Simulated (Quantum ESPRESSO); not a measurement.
# Input and output of a self-consistent single point for C3N4 (R3m, 7 atoms in the cell) (Quantum ESPRESSO)

Method: LDA (PZ), GBRV 1.5 ultrasoft (LDA) pseudopotentials (plane waves; Quantum ESPRESSO 7.5).

This input was run:

```fortran
&control
    calculation = 'scf'
    prefix = 'pwscf'
    outdir = './tmp'
    pseudo_dir = './'
    tprnfor = .true.
    tstress = .true.
/
&system
    ibrav = 0
    celldm(1) = 8.6332497173
    nat = 7
    ntyp = 2
    ecutwfc = 40
    ecutrho = 200
    occupations = 'smearing'
    smearing = 'fermi-dirac'
    degauss = 0.000734986
/
&electrons
    conv_thr = 1.0e-11
    mixing_beta = 0.7
/
ATOMIC_SPECIES
C     12.0110  c_lda_v1.2.uspp.F.UPF
N     14.0070  n_lda_v1.2.uspp.F.UPF
ATOMIC_POSITIONS angstrom
C     0.0000000000    1.3163011833    3.6108390934
C    -1.1399502638   -0.6581505917    3.6108390934
C     1.1399502638   -0.6581505917    3.6108390934
N     1.1855860519    0.6844984262    3.6125732326
N    -1.1855860519    0.6844984262    3.6125732326
N     0.0000000000   -1.3689968525    3.6125732326
N     0.0000000000    0.0000000000    7.2140515871
K_POINTS automatic
6 6 6  0 0 0
CELL_PARAMETERS alat
   0.5300709176     0.3060365870     0.7908011316
  -0.5300709176     0.3060365870     0.7908011316
   0.0000000000    -0.6120731740     0.7908011316
```

The program printed (abridged):

```
     Message from routine setup:
     using ibrav=0 with symmetry is DISCOURAGED, use correct ibrav instead
     G-vector sticks info
     --------------------
     sticks:   dense  smooth     PW     G-vecs:    dense   smooth      PW
     Sum        1065     863    267                23665    16965    2859

     bravais-lattice index     =            0
     lattice parameter (alat)  =       8.6332  a.u.
     unit-cell volume          =     495.2777 (a.u.)^3
     number of atoms/cell      =            7
     number of atomic types    =            2
     number of electrons       =        32.00
     number of Kohn-Sham states=           20
     kinetic-energy cutoff     =      40.0000  Ry
     charge density cutoff     =     200.0000  Ry
     scf convergence threshold =      1.0E-11
     mixing beta               =       0.7000
     number of iterations used =            8  plain     mixing
     Exchange-correlation= SLA  PZ   NOGX NOGC
                           (   1   1   0   0   0   0   0)

     crystal axes: (cart. coord. in units of alat)
               a(1) = (   0.530071   0.306037   0.790801 )
               a(2) = (  -0.530071   0.306037   0.790801 )
               a(3) = (   0.000000  -0.612073   0.790801 )

     reciprocal axes: (cart. coord. in units 2 pi/alat)
               b(1) = (  0.943270  0.544597  0.421513 )
               b(2) = ( -0.943270  0.544597  0.421513 )
               b(3) = (  0.000000 -1.089194  0.421513 )

     ./c_lda_v1.2.uspp.F.UPF
     Pseudo is Ultrasoft + core correction, Zval =  4.0
     Using radial grid of  721 points,  4 beta functions with:
     Q(r) pseudized with  8 coefficients,  rinner =    1.100   1.100   1.100

     ./n_lda_v1.2.uspp.F.UPF
     Pseudo is Ultrasoft + core correction, Zval =  5.0
     Using radial grid of  729 points,  4 beta functions with:
     Q(r) pseudized with  8 coefficients,  rinner =    0.900   0.900   0.900

     atomic species   valence    mass     pseudopotential
     C                 4.00    12.01100     C ( 1.00)
     N                 5.00    14.00700     N ( 1.00)

      6 Sym. Ops. (no inversion) found

   Cartesian axes

     site n.     atom                  positions (alat units)
         1        C      tau(   1) = (   0.0000000   0.2881243   0.7903741  )
         2        C      tau(   2) = (  -0.2495229  -0.1440621   0.7903741  )
         3        C      tau(   3) = (   0.2495229  -0.1440621   0.7903741  )
         4        N      tau(   4) = (   0.2595121   0.1498294   0.7907537  )
         5        N      tau(   5) = (  -0.2595121   0.1498294   0.7907537  )
         6        N      tau(   6) = (   0.0000000  -0.2996588   0.7907537  )
         7        N      tau(   7) = (   0.0000000   0.0000000   1.5790788  )

     number of k points=    32  Fermi-Dirac smearing, width (Ry)=  0.0007
                       cart. coord. in units 2pi/alat
        k(    1) = (   0.0000000   0.0000000   0.0000000), wk =   0.0092593
        k(    2) = (   0.0000000  -0.1815324   0.0702522), wk =   0.0555556
        k(    3) = (   0.0000000  -0.3630648   0.1405045), wk =   0.0555556
   [... 29 lines left out ...]

     Dense  grid:    23665 G-vectors     FFT dimensions: (  40,  40,  40)

     Smooth grid:    16965 G-vectors     FFT dimensions: (  36,  36,  36)

     Initial potential from superposition of free atoms

     starting charge      31.9999, renormalised to      32.0000

     Self-consistent Calculation

     iteration #  1     ecut=    40.00 Ry     beta= 0.70
     Davidson diagonalization with overlap
     ethr =  1.00E-02,  avg # of iterations =  2.3

     total energy              =    -114.68621855 Ry
     estimated scf accuracy    <       0.94374564 Ry

     iteration #  2     ecut=    40.00 Ry     beta= 0.70
     Davidson diagonalization with overlap
     ethr =  2.95E-03,  avg # of iterations =  2.0

     total energy              =    -114.83186497 Ry
     estimated scf accuracy    <       0.97204335 Ry

     iteration #  3     ecut=    40.00 Ry     beta= 0.70
     Davidson diagonalization with overlap
     ethr =  2.95E-03,  avg # of iterations =  2.4

     total energy              =    -115.02184549 Ry
     estimated scf accuracy    <       0.03756571 Ry

   [... 6 blocks of this kind left out ...]

     iteration # 10     ecut=    40.00 Ry     beta= 0.70
     Davidson diagonalization with overlap
     ethr =  1.57E-12,  avg # of iterations =  2.6

     total energy              =    -115.03467904 Ry
     estimated scf accuracy    <          2.7E-11 Ry

     iteration # 11     ecut=    40.00 Ry     beta= 0.70
     Davidson diagonalization with overlap
     ethr =  1.00E-13,  avg # of iterations =  2.7

     End of self-consistent calculation

          k = 0.0000 0.0000 0.0000 (  2125 PWs)   bands (ev):

   -17.5832 -13.3581 -13.1403 -13.1403  -9.6237  -9.6237  -4.3988  -3.2149
    -2.2208  -2.2208  -2.1719   0.6868   0.6868   1.6938   4.4144   4.4144
     5.7385   5.7385   8.0482  10.2209

          k = 0.0000-0.1815 0.0703 (  2124 PWs)   bands (ev):

   -17.4530 -14.1446 -13.2235 -12.7558  -9.3419  -9.0634  -4.6072  -3.1027
    -2.8844  -2.3720  -1.7309   0.0307   0.5818   1.9726   3.8828   4.3137
     5.9950   6.2178   8.3692  10.4723

   [... 30 blocks of this kind left out ...]

     the Fermi energy is     4.9247 ev

!    total energy              =    -115.03467904 Ry
     estimated scf accuracy    <          1.3E-12 Ry
     smearing contrib. (-TS)   =       0.00000000 Ry
     internal energy E=F+TS    =    -115.03467904 Ry

     The total energy is F=E-TS. E is the sum of the following terms:
     one-electron contribution =     -59.91214734 Ry
     hartree contribution      =      43.87801407 Ry
     xc contribution           =     -31.82074808 Ry
     ewald contribution        =     -67.17979769 Ry

     convergence has been achieved in  11 iterations

     Forces acting on atoms (cartesian axes, Ry/au):

     atom    1 type  1   force =     0.00000000   -0.01497498   -0.00007328
     atom    2 type  1   force =     0.01296871    0.00748749   -0.00007328
     atom    3 type  1   force =    -0.01296871    0.00748749   -0.00007328
     atom    4 type  2   force =    -0.03987474   -0.02302169   -0.00034386
     atom    5 type  2   force =     0.03987474   -0.02302169   -0.00034386
     atom    6 type  2   force =     0.00000000    0.04604338   -0.00034386
     atom    7 type  2   force =     0.00000000   -0.00000000    0.00125142

     Total force =     0.083873     Total SCF correction =     0.000002

          total   stress  (Ry/bohr**3)                   (kbar)     P=     -153.40
  -0.00150190   0.00000000   0.00000000         -220.94        0.00        0.00
   0.00000000  -0.00150190  -0.00000000            0.00     -220.94       -0.00
   0.00000000   0.00000000  -0.00012451            0.00        0.00      -18.32

   JOB DONE.
```

The run converged in 11 iterations.

The starting cell comes from a database of computed structures (which also holds hypothetical and non-ambient phases and stackings), without a prior relaxation at this level. Its lattice was rescaled by a random factor within 2.5 % of one. With a pressure of about -15 GPa the cell is away from its equilibrium volume at this level. Forces in this geometry exceed 1 eV/Å.
